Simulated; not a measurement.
```xyz
24
Lattice="4.3996 0.0000 0.0000 0.0000 4.3996 0.0000 0.0000 0.0000 35.6657" Properties=species:S:1:pos:R:3 pbc="T T T"
Ga     0.0000     0.0000    -0.1743
Sb     2.1998     0.0000     1.3680
Ga     2.1998     2.1998     2.9094
Sb     0.0000     2.1998     4.4602
Ga     0.0000     0.0000     6.0084
Sb     2.1998     0.0000     7.5579
Ga     2.1998     2.1998     9.1097
Sb     0.0000     2.1998    10.6596
Ga     0.0000     0.0000    12.2143
Sb     2.1998     0.0000    13.7617
Ga     2.1998     2.1998    15.3199
Sb     0.0000     2.1998    16.8492
In     0.0000     0.0000    18.6287
P      2.1998     0.0000    20.0502
In     2.1998     2.1998    21.4824
P      0.0000     2.1998    22.8957
In     0.0000     0.0000    24.3203
P      2.1998     0.0000    25.7356
In     2.1998     2.1998    27.1578
P      0.0000     2.1998    28.5733
In     0.0000     0.0000    29.9937
P      2.1998     0.0000    31.4106
In     2.1998     2.1998    32.8289
P      0.0000     2.1998    34.2605
```

Values marked by level come from PBE (plane waves to 420 eV, PAW); r2SCAN (plane waves to 500 eV, PAW); HSE06 (plane waves to 420 eV, PAW); HSE06 with spin-orbit coupling (plane waves to 420 eV, PAW). Geometries and values that name no level are of the first. Values not marked SOC have no spin–orbit coupling. Its k-point mesh 7×7×1, Fermi–Dirac width 0.01 eV. HSE06 ran on meshes of its own (4×4×1, 5×5×3, 5×5×4); its edges and gaps are taken over the mesh and over extra points off it, mostly where PBE has its edges.

Problem. This cell holds two materials in layers. Name them, and give its gap and band alignment.

Solution. A (001) superlattice of 6 double layers of GaSb and 6 of InP (both in the zinc blende type), in-plane lattice that of GaSb; the cell holds Ga6Sb6In6P6; its two interfaces are unlike, and offsets are their mean. Offsets are the edge of InP less that of GaSb.
```
Quantity                                                                                                                    Result
------------------------------------------------------------------------  --------------------------------------------------------
strain of bulk InP held on this lattice, in plane and along the normal                                       +4.41 %, then -4.80 %
PBE gap of the superlattice over the mesh and listed points off it        under 0.05 eV, a closing that PBE's small gaps can cause
HSE06 gap of the superlattice over the mesh and listed points off it                                                       0.27 eV
r2SCAN gap of the superlattice over the mesh and listed points off it                                                under 0.05 eV
HSE06+SOC gap of the superlattice over the mesh and listed points off it                                                   0.12 eV
valence offset with the HSE06 line-up                                                                                     -0.50 eV
conduction offset with the HSE06 line-up                                                                                  -0.26 eV
```
